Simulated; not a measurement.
Functionals compared on OH on the 1x1 (100) surface of rock-salt MgO (cut with top plane Mg + O), one in a 2x2 cell, started at the site 'top Mg', in the program (plane waves, PAW). The structure was relaxed with PBE; the other rows are single points on it, each with its references at the same level. Cutoff 420 eV (500 eV for r2SCAN). The points keep PBE's geometry, so the relaxation of a polaron and the settling of charge on one site are left out. All four functionals used the same 3x3x1 mesh.

Model: 34-atom slab, 6.4 Å thick at the start under the adsorbate (thin: gaps and levels are the slab's own), 3x3x1 mesh, Fermi-Dirac 0.01 eV, dipole correction, 16 atoms held, the rest relaxed; start symmetry kept, larger cells not searched; spin-polarised, ending with about 1.0 μB a cell; orders that need a larger cell were not tried, no spin-orbit, no U, no dispersion correction. These notes are the PBE run's. RPBE: The program's check for a lower electronic state was not made. r2SCAN: The program's check for a lower electronic state was not made. HSE06: The program's check for a lower electronic state was not made. Adsorption energies are against H2O(g) − ½ H2(g). A negative adsorption energy means that the adsorbate is more stable on the surface than in its reference.

```csv
functional,adsorption energy (eV),magnetic moment of the cell (μB)
PBE,2.09,1.00
RPBE,2.15,1.00
r2SCAN,2.10,1.00
HSE06,2.61,1.00
```

The program is an electronic-structure code.
